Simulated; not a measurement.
Worked calculations on one periodic cell of amorphous indium oxide (In40O60): In40O60, 100 atoms, volume 1418.8 Å³, made by a melt-quench on the CHGNet potential and relaxed with DFT. O atoms were pushed apart under 1.9 Å during the dynamics, to hinder bonds among them. It is a model cell: composition and starting density were chosen by hand, and all elements were melted together. Computed with PBE, scalar-relativistic without spin-orbit coupling (plane waves to 420 eV, PAW). Sampling: a 2×2×2 Γ-centred mesh; Fermi-Dirac width 0.02 eV; no spin polarisation. Its volume was relaxed, its shape was free, and it stands at a mean pressure of 0.1 GPa with stress components up to 0.1 GPa; the relaxation ran on the zone centre alone. Its density went from a set 6.18 to 6.50 g/cm³. The cell is small and was quenched far faster than a real film, so it is one sample of the glass.

Total energies at the same level (extrapolated to zero smearing): the glass cell -257951.660 eV at 0.1 GPa; bixbyite In2O3, relaxed, -103187.0079 eV for 40 atoms.

Q: How much energy would crystallisation to that phase release at 0 K?

A: Per atom: -257951.660/100 − (-103187.0079/40) = -2579.5166 − (-2579.6752) = +0.1586 eV. A formula unit has 5 atoms, so this is 5 × 0.1586 = 0.793 eV, or 77 kJ/mol (1 eV = 96.485 kJ/mol). A slowly cooled glass would likely lie lower in energy and release less; no measured value is set beside it.

Q: Count formal charges (In +3, O -2). What does the count lead one to expect at the Fermi level, and what does the calculation give?

A: 40 × (+3) + 60 × (-2) = 0. The charges balance, so the anion-derived valence states can be full and a gap can open. On this mesh the highest filled and lowest empty level lie 0.31 eV apart, the PBE gap of this cell.
